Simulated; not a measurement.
The starting structures come from a database of crystals and need not be the phases stable at ambient conditions.

**Evanescent states of Tl2SnF6 (P-3m1, not sure to be the ambient phase, 9 atoms a cell, 18.9 Å³ an atom, -4 GPa at this level) along the normal of (111)**

Method: r2SCAN (plane waves, PAW).

No gap correction and no spin-orbit coupling.

Energies count from the valence-band top; κ is the least over a 4×4 mesh across the current.

```csv
E (eV),κ (1/Å),where
0.12,0.172,off Γ
0.34,0.270,off Γ
0.57,0.325,off Γ
0.81,0.364,off Γ
1.03,0.392,off Γ
1.26,___,off Γ
1.50,___,off Γ
1.73,___,off Γ
1.96,___,off Γ
2.19,___,off Γ
2.42,___,off Γ
2.65,___,off Γ
2.88,___,off Γ
3.10,___,off Γ
3.33,___,off Γ
3.56,___,off Γ
3.79,___,off Γ
4.03,0.344,off Γ
4.25,0.313,off Γ
4.49,0.275,off Γ
4.71,0.223,off Γ
4.95,0.141,off Γ
```

Problem. Some entries are withheld; supply them.

Solution. 
- 1.26, κ (1/Å): 0.411
- 1.50, κ (1/Å): 0.424
- 1.73, κ (1/Å): 0.433
- 1.96, κ (1/Å): 0.438
- 2.19, κ (1/Å): 0.440
- 2.42, κ (1/Å): 0.439
- 2.65, κ (1/Å): 0.435
- 2.88, κ (1/Å): 0.428
- 3.10, κ (1/Å): 0.418
- 3.33, κ (1/Å): 0.405
- 3.56, κ (1/Å): 0.389
- 3.79, κ (1/Å): 0.369
